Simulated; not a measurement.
Fe₂P (P-62m, No. 189) was calculated with BLYP (plane waves, PAW).

Run with plane-wave cutoff 520 eV, 12×12×16 k mesh (along the axes of the cell as run), Fermi–Dirac smearing 0.05 eV, spin-polarised with parallel moments, scalar-relativistic PAW data made under PBE.

Energies at three volumes about the minimum:

```csv
V (Å³/atom),E − E_lowest (meV/atom)
11.452,2.76
11.686,0.00
11.919,2.57
```

Question: Fit a parabola by hand: where is the minimum, and what is the bulk modulus?

Answer: Slopes: (0.00 − 2.76)/(11.686 − 11.452) = -11.795 and (2.57 − 0.00)/(11.919 − 11.686) = 11.030 meV/Å³. Curvature E″ = 2 × (11.030 − (-11.795))/(11.919 − 11.452) = 97.752 meV/Å⁶. From the middle of the first interval, the slope vanishes at V0 = 11.5690 − (-11.795)/97.752 = 11.690 Å³/atom. B = V0 E″ = 11.690 × 97.752 meV/Å³ × 0.1602 GPa per meV/Å³ = 183 GPa. The full Birch–Murnaghan fit to all volumes gives V0 = 11.686 Å³/atom and B0 = 182 GPa.

Shape and atoms are relaxed at each volume.

Note: the magnetic order was assumed, not searched for or taken from measurement; the bulk modulus comes from volumes at which shape and atoms were relaxed.
